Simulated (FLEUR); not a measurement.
Short convergence ladders for Ni (Fm-3m, 1 atom in the cell)

```
Ni
1.0
    0.00000     1.75472     1.75472
    1.75472     0.00000     1.75472
    1.75472     1.75472     0.00000
Ni
1
Direct
  0.00000   0.00000   0.00000
```
Moments meant for the start (each program seeds them in its own way; μB, in the order of the atoms Ni): 1.0.

Base method: FLEUR with PBE, all-electron FLAPW (FLEUR), scalar-relativistic valence.

Base settings: Kmax = 4.5 1/bohr; GmaxXC = 22.5 1/bohr; xcFunctional = pbe; jspins = 2; l_soc = F; mode = hist; fermiSmearingEnergy = 0.00367493 Htr; mesh (inpgen div1-3) = 7 7 7; inpgen gamma flag = false; Gmax = 22.5 1/bohr.

Core times come from one kind of shared machine, to one figure; runs under 30 s give none.

**Shifted k-point meshes**

Only quantities that move along the ladder and can be compared are tabulated.

```tsv
kpt_div	free energy less the last step's (meV/atom)	net moment (μB/atom)	core time / last (rough)
4 4 4	-14.37	0.683	–
6 6 6	0.51	0.623	0.2
8 8 8	-0.50	0.600	0.3
12 12 12	-0.02	0.625	0.7
14 14 14	0.00	0.623	1
```

Coarsest kpt_div that holds the net moment within 0.05 μB/atom of the last step, with all finer ones: 6 6 6, at about 0.2 of the last step's time; the step before is off by 0.060 μB/atom.

Coarsest kpt_div that holds the free energy within 5 meV/atom of the last step, with all finer ones: 6 6 6, at about 0.2 of the last step's time; the step before is off by 14 meV/atom.

**The k-point mesh at a smearing width of 0.3 eV**

In this ladder: fermiSmearingEnergy = 0.0110248 Htr; kpt_gamma = true.

Only quantities that move along the ladder and can be compared are tabulated.

At this width the smearing has changed the magnetic state: the net moment ends at 0.00 against 0.55 μB/atom in the base run.

| kpt_div | free energy less the last step's (meV/atom) | core time / last (rough) |
|---|---|---|
| 6 6 6 | -20.33 | 0.08 |
| 8 8 8 | 0.10 | 0.1 |
| 18 18 18 | -0.05 | 0.3 |
| 26 26 26 | 0.00 | 1 |

Coarsest kpt_div that holds the free energy within 2 meV/atom of the last step, with all finer ones: 8 8 8, at about 0.1 of the last step's time; the step before is off by 20 meV/atom.

**The mesh under tetrahedron occupations**

In this ladder: mode = tetra; fermiSmearingEnergy = 0.0001 Htr; kpt_gamma = true.

Only quantities that move along the ladder and can be compared are tabulated.

| kpt_div | free energy less the last step's (meV/atom) | net moment (μB/atom) | core time / last (rough) |
|---|---|---|---|
| 7 7 7 | 73.52 | 0.563 | – |
| 8 8 8 | 69.46 | 0.569 | – |
| 10 10 10 | 37.42 | 0.598 | 0.1 |
| 16 16 16 | 12.80 | 0.624 | 0.2 |
| 24 24 24 | 2.75 | 0.634 | 0.5 |
| 30 30 30 | 0.00 | 0.637 | 1 |

Coarsest kpt_div that holds the net moment within 0.05 μB/atom of the last step, with all finer ones: 10 10 10, at about 0.1 of the last step's time; the step before is off by 0.067 μB/atom.

Coarsest kpt_div that holds the free energy within 5 meV/atom: not settled: the last two steps still differ by 2.7 meV/atom, over half the tolerance, so the ladder does not show it.

On the base run: the starting cell has typed, rounded lattice constants, without a prior relaxation at this level. Its lattice was rescaled by up to half a per cent. With one magnetic atom in the cell only a parallel order is possible. Values depend on the basis (sphere radii, cutoffs, local orbitals), which need not be converged.
